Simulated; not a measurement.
Structures of equal composition on the (111) surface of fcc Ir: a layer of Ge in place of the second plane; a layer of Ge in place of the third plane. The slabs share one bottom face, and each structure is named by its start. These are constructed structures in small cells; real faces may alloy, dewet or reconstruct in larger ones, and not all known structures of the face are among them. Slabs of about 11 Å, Fermi-Dirac smearing of 0.1 eV. Bottom of the slabs: a bare face, its two planes held. Relaxed from the named starts with such symmetry as they have, on meshes of like density; energies extrapolated to zero smearing; spin only where a row says so; no spin-orbit coupling, no U. Brackets mark spin-polarised runs, whose order is one that fits the cell.

Level of theory: PBE (plane waves to 420 eV, PAW).

Task: Put the candidates in order of energy per 1x1 cell, lowest first, for PBE.

Result: a layer of Ge in place of the second plane (0.000 eV), a layer of Ge in place of the third plane (0.363 eV)
